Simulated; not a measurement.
Start from MoS2 in the 3R-MoS2 type structure (space group R3m, No. 160; a = 3.1156 Å, c = 17.3564 Å (hexagonal axes); layered, stacked along the Cartesian z axis).

Perturbation: cell and atoms relaxed at a pressure of 7 GPa.

Levels (PAW): PBEsol-D3(BJ) (420 eV, scalar-relativistic without spin-orbit coupling); r2SCAN (500 eV, no spin-orbit coupling); HSE06 (420 eV, scalar-relativistic without spin-orbit coupling).

At the geometry relaxed with PBEsol-D3(BJ), these levels gave the following band gaps, in shuffled order: (a) 0.15 eV, (b) 0.28 eV, (c) 0.64 eV.

Match each gap to its level.

(a) PBEsol-D3(BJ); (b) r2SCAN; (c) HSE06.

Single points use the geometry relaxed with PBEsol-D3(BJ). HSE06 was sampled on its mesh, a few special points and the semilocal edge points, so its gap is an upper bound. Load acts through the strain it causes; cell and atoms are relaxed under it. Stability against distortions was not tested. No other phases were tried under pressure. A zero or small gap of MoS2 under pressure 7 GPa can be the functional's error rather than a property of the material.
